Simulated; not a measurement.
Strongest site found for OH on several surfaces, against H2O(g) − ½ H2(g).

Host crystals: rock-salt MgO, with a band gap; monolayer 1H MoS2, with a band gap; monolayer 1H WS2, with a band gap (PBE, scalar-relativistic without spin-orbit coupling).

The numbers are results of PBE (plane waves to 420 eV, PAW), not measurements.

Counted are starts at which the adsorbate stayed whole and on top. Thin slabs; no dispersion, zero-point or thermal terms; negative values mean that adsorbed OH lies below H2O(g) − ½ H2(g), and OH with a positive value can still be bound relative to a free OH radical.

| surface, area an adsorbate | bonded to | E_ads (eV) | shortest bond to the host (Å) |
|---|---|---|---|
| monolayer 1H WS2 basal plane, 79 Å² | S | 2.59 | … |
| hcp Ti (0001), 30 Å² | 3 Ti | … | 2.11 |
| bcc W (110), 29 Å² | 2 W | … | 2.15 |
| fcc Ni, ferromagnetic (111), 21 Å² | 3 Ni | -0.04 | 1.98 |
| fcc Al (111), 28 Å² | 2 Al | -0.73 | … |
| monolayer 1H MoS2 basal plane, 79 Å² | S | 2.48 | 1.86 |
| bcc Ta (110), 31 Å² | 3 Ta | … | 2.22 |
| rock-salt MgO (100) (Mg + O on top), 36 Å² | 2 Mg | 1.95 | 2.20 |
| bcc W (110), 7 Å² | 2 W | -0.93 | 2.17 |

Some entries are withheld; supply them.


- monolayer 1H WS2 basal plane, 79 Å², shortest bond to the host (Å): 1.99
- hcp Ti (0001), 30 Å², E_ads (eV): -2.52
- bcc W (110), 29 Å², E_ads (eV): -0.99
- fcc Al (111), 28 Å², shortest bond to the host (Å): 1.95
- bcc Ta (110), 31 Å², E_ads (eV): -1.80
